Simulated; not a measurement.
Given:

End structure of the (111) surface of silicon, F on every top atom (bottom of the slab: one F an atom):

```
CELL_PARAMETERS angstrom
      3.86787     0.00000     0.00000
      1.93394     3.34968     0.00000
      0.00000     0.00000    26.50000
ATOMIC_POSITIONS crystal
  Si 0.33333 0.33333 0.36593
  Si 0.66667 0.66667 0.39572
  Si 0.66667 0.66667 0.48495
  Si 0.00000 0.00000 0.51469
  Si 0.00000 0.00000 0.60400
  Si 0.33333 0.33333 0.63258
  F  0.33333 0.33333 0.69371
  F  0.33333 0.33333 0.30482
```

Slab: 8 atoms, 10.3 Å thick at the start with caps and adatoms (thin: gaps and levels are the slab's own); k 9x9x1, smearing 0.025 eV, dipole-corrected; 2 atoms held, the rest relaxed; start symmetry kept, larger cells not searched; no spin, no spin-orbit, no U.

Q: Estimate the gap of the slab on its k-mesh that PBE returns for this input.

A: 0.89 eV

Q: Estimate the highest filled level below the top vacuum level that PBE returns for this input.

A: 6.49 eV
